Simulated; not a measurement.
**PBE against r2SCAN: PbSe, Sn on a Pb site**

The reference is an 8-atom supercell of PbSe in the rock salt structure (space group Fm-3m, No. 225; a = 6.218 Å) at its relaxed geometry.

(Cell as relaxed with PBE.)

Levels (PAW): PBE (420 eV, scalar-relativistic without spin-orbit coupling); r2SCAN (500 eV, spin-orbit coupling left out).

Each level relaxes its own structure.

One thing is altered: one Pb atom is replaced by Sn, atoms relaxed at fixed cell, starting from a slightly rattled geometry.

| quantity | PBE | r2SCAN |
|---|---|---|
| largest displacement of a host atom from its site in the perfect cell | 0.13 Å | 0.18 Å |
| shift of the substituted atom off its lattice site | 0.20 Å | 0.19 Å |
| pressure | -0.2 GPa | -0.1 GPa |

PBE's largest displacement of a host atom from its site in the perfect cell lies 0.05 Å below r2SCAN's. Neither level is exact; r2SCAN is the comparison here, not a measurement.

In so small a cell the defect repeats every few ångströms: this is an ordered compound, not a dilute defect. Seeded moments were not kept for Sn on a Pb site.
